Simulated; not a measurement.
Surface: wurtzite AlN(10-10), 3x2 cell, 3 double layers, lowest double layer fixed; cell 9.3 x 10.0 Å; two cation sites carry OH and two anion sites H; about 6 Å thick over the host's atoms, 24 atoms held. Computed with PBE-D3(BJ) (plane waves to 420 eV, PAW). Sampling: 1x1x1 k points. The slab states were run without spin polarisation. A thicker slab, a larger cell or a denser mesh can move such energies by a tenth of an eV or more. Energies are static: no zero-point or thermal part. Each state was relaxed from one prepared geometry.

End state of this step: H2O attacks the fragment of TMG (twice exchanged) and alkane forms. Atoms near the product:

```
atom    x (Å)   y (Å)   z (Å)
------  -----  ------  ------
N(24)   3.128   1.876   7.160
Al(25)  3.126   0.131   6.963
N(36)   3.112  -3.134   7.223
Al(38)  4.668  -2.553   6.364
N(39)   4.668  -0.666   6.350
N(48)   6.209   1.873   7.167
Al(49)  6.215   0.132   6.946
N(60)   6.224  -3.126   7.225
H(76)   3.089  -2.888   8.219
H(77)   6.238  -2.878   8.222
Ga(a0)  4.665   3.864   9.695
C(a1)   4.401  -0.428   9.847
H(a2)   4.251  -1.422   9.409
H(a3)   3.701   0.322   9.447
H(a4)   5.421  -0.069   9.657
O(c0)   4.677   2.741  11.098
H(c1)   4.245  -0.484  10.929
H(c2)   5.599   2.601  11.369
```

**Question.** What energy does it take to move CH4 into the gas, one a cell, with the surface relaxed behind it, and what are its closest contacts before it leaves?

**Answer.** 0.33 eV. Its closest contacts to the rest of the cell: H(a2)...H(76) 2.22 Å, H(a3)...Al(25) 2.56 Å, H(a2)...H(77) 2.73 Å.

Here TMG is trimethylgallium.
